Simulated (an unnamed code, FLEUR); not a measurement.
An unnamed-code input for a self-consistent single point of Zr2Al (I4/mcm, 6 atoms in the cell) (DFT, LDA (PW92), plane waves, PAW files made with PBE):

Unnamed-code input:
```yaml
# Zr2Al
crystal:
  lattice:
    - [-3.403247, 3.403247, 2.672653]
    - [3.403247, -3.403247, 2.672653]
    - [3.403247, 3.403247, -2.672653]
  atoms:
    - { symbol: Zr, position: [0.348600, 0.151400, 0.500000] }
    - { symbol: Zr, position: [0.651400, 0.848600, 0.500000] }
    - { symbol: Zr, position: [0.151400, 0.651400, 0.802800] }
    - { symbol: Zr, position: [0.848600, 0.348600, 0.197200] }
    - { symbol: Al, position: [0.250000, 0.250000, 0.000000] }
    - { symbol: Al, position: [0.750000, 0.750000, 0.000000] }
kpoints:
  mp_grid:
    grid: [5, 5, 5]
hamiltonian:
  xc: lda
  pseudopotentials:
    paw: { folder: ./paw }
    kind: paw
scf:
  occupations:
    method: gaussian
    width: 0.1
output:
  forces: true
  eigenvalues: true
  stress: true
```

Translate this input to FLEUR.

One input that does it (others would too):

Input of the input generator:

```
Zr2Al crystal
&input film=f /
-0.6181874350 0.6181874350 0.4854776931
0.6181874350 -0.6181874350 0.4854776931
0.6181874350 0.6181874350 -0.4854776931
10.4033249476
1.0 1.0 1.0

6
40 0.3486000000 0.1514000000 0.5000000000
40 0.6514000000 0.8486000000 0.5000000000
40 0.1514000000 0.6514000000 0.8028000000
40 0.8486000000 0.3486000000 0.1972000000
13 0.2500000000 0.2500000000 -0.0000000000
13 0.7500000000 0.7500000000 -0.0000000000

&comp jspins=1 /
&exco xctyp='pz' /
&kpt div1=5 div2=5 div3=5 /
&end /
```

```xml
<?xml version="1.0" encoding="UTF-8" standalone="no"?>
<fleurInput fleurInputVersion="0.39">
   <comment>
      Zr2Al crystal                                                                                       
   </comment>
   <calculationSetup>
      <cutoffs Kmax="4.3" Gmax="12.9" GmaxXC="12.9" numbands="0"/>
      <scfLoop itmax="100" minDistance="0.00001" maxIterBroyd="99" imix="Anderson" alpha="0.05" precondParam="0.0" spinf="2.0"/>
      <coreElectrons ctail="T" frcor="F" kcrel="0" coretail_lmax="0"/>
      <xcFunctional name="pz" relativisticCorrections="F"/>
      <magnetism jspins="1"/>
      <soc l_soc="F" theta="0.0" phi="0.0" spav="F"/>
      <expertModes spex="0" secvar="F"/>
      <geometryOptimization l_f="T" forcealpha="1.0" forcemix="BFGS" epsdisp="0.00001" epsforce="0.00001"/>
      <ldaU l_linMix="F" mixParam="0.05" spinf="1.0"/>
   </calculationSetup>
   <cell>
      <bzIntegration valenceElectrons="54.0" mode="gauss" fermiSmearingEnergy="0.00367493">
         <kPointListSelection listName="default-1"/>
         <!-- k-points included here -->
         <xi:include xmlns:xi="http://www.w3.org/2001/XInclude" href="kpts.xml"> </xi:include>
      </bzIntegration>
      <!-- symmetry operations included here -->
      <xi:include xmlns:xi="http://www.w3.org/2001/XInclude" href="sym.xml"> </xi:include>
      <bulkLattice scale="1.0">
         <bravaisMatrix>
            <row-1>   -6.4312047648283528     6.4312047648283528     5.0505821961305264</row-1>
            <row-2>    6.4312047648283528    -6.4312047648283528     5.0505821961305264</row-2>
            <row-3>    6.4312047648283528     6.4312047648283528    -5.0505821961305264</row-3>
         </bravaisMatrix>
      </bulkLattice>
   </cell>
   <atomSpecies>
      <species name="Zirconium (Zr)" element="Zr" atomicNumber="40">
         <mtSphere radius="2.58" gridPoints="889" logIncrement="0.014"/>
         <atomicCutoffs lmax="10" lnonsphr="8"/>
         <electronConfig flipSpins="F">
            <coreConfig>(1s1/2) (2s1/2) (2p1/2) (2p3/2) (3s1/2) (3p1/2) (3p3/2) (3d3/2) (3d5/2)</coreConfig>
            <valenceConfig>(4s1/2) (4p1/2) (4p3/2) (5s1/2) (4d3/2) (4d5/2)</valenceConfig>
            <stateOccupation state="(4d3/2)" spinUp="0.4" spinDown="0.4"/>
            <stateOccupation state="(4d5/2)" spinUp="0.6" spinDown="0.6"/>
         </electronConfig>
         <energyParameters s="5" p="5" d="4" f="4"/>
         <lo type="SCLO" l="0" n="4" eDeriv="0"/>
         <lo type="SCLO" l="1" n="4" eDeriv="0"/>
      </species>
      <species name="Aluminum (Al)" element="Al" atomicNumber="13">
         <mtSphere radius="2.36" gridPoints="813" logIncrement="0.014"/>
         <atomicCutoffs lmax="10" lnonsphr="8"/>
         <electronConfig flipSpins="F">
            <coreConfig>(1s1/2) (2s1/2) (2p1/2) (2p3/2)</coreConfig>
            <valenceConfig>(3s1/2) (3p1/2) (3p3/2)</valenceConfig>
            <stateOccupation state="(3p1/2)" spinUp="0.1666666666667" spinDown="0.1666666666667"/>
            <stateOccupation state="(3p3/2)" spinUp="0.3333333333333" spinDown="0.3333333333333"/>
         </electronConfig>
         <energyParameters s="3" p="3" d="3" f="4"/>
      </species>
   </atomSpecies>
   <atomGroups>
      <atomGroup species="Zirconium (Zr)">
         <relPos label="                   1">.3486000000 .1514000000 1.000/2.000</relPos>
         <relPos label="                   2">-.3486000000 -.1514000000 1.000/2.000</relPos>
         <relPos label="                   3">.1514000000 -.3486000000 -.1972000000</relPos>
         <relPos label="                   4">-.1514000000 .3486000000 .1972000000</relPos>
         <force calculate="T" relaxXYZ="TTT"/>
      </atomGroup>
      <atomGroup species="Aluminum (Al)">
         <relPos label="                   5">1.000/4.000 1.000/4.000 .0000000000</relPos>
         <relPos label="                   6">-1.000/4.000 -1.000/4.000 .0000000000</relPos>
         <force calculate="T" relaxXYZ="TTT"/>
      </atomGroup>
   </atomGroups>
   <output dos="F" band="F" slice="F">
      <checks vchk="F" cdinf="F"/>
      <bandDOS minEnergy="-.5*Htr" maxEnergy="0.5*Htr" sigma="0.015" storeEVData="T"/>
      <vacuumDOS vacdos="F" integ="F" star="F" nstars="0" locx1="0.0" locy1="0.0" locx2="0.0" locy2="0.0" nstm="0" tworkf="0.0"/>
      <unfoldingBand unfoldBand="F" supercellX="1" supercellY="1" supercellZ="1"/>
      <plotting iplot="0" polar="F">
         <plot TwoD="T" vec1="  1.0  0.0  0.0" vec2="  0.0  1.0  0.0" vec3="  0.0  0.0  1.0" zero="  0.0  0.0  0.0" file="plot"/>
      </plotting>
      <chargeDensitySlicing numkpt="0" minEigenval="0.0" maxEigenval="0.0" nnne="0" pallst="F"/>
      <specialOutput eonly="F"/>
      <magneticCircularDichroism mcd="F" energyLo="-10.0" energyUp="0.0"/>
   </output>
  <!-- We include the file relax.xml here to enable relaxations (see documentation) -->
  <xi:include xmlns:xi="http://www.w3.org/2001/XInclude" href="relax.xml"> <xi:fallback/> </xi:include>
</fleurInput>
```

The stress that the unnamed-code input asks for is not carried over: the FLEUR input gives forces only. Its `l_f="T"` turns the forces on and also generates displacements for a next relaxation step; the single point is the first run, at the positions given. Basis settings and potentials, where a program has them, do not carry over. This input uses DFT, LDA (Perdew-Zunger), all-electron FLAPW (FLEUR), scalar-relativistic valence. LDA parametrisations can differ slightly between programs.

The starting cell comes from a database of computed structures (which also holds hypothetical and non-ambient phases and stackings), without a prior relaxation at this level. Its lattice was rescaled by a random factor within 2.5 % of one.
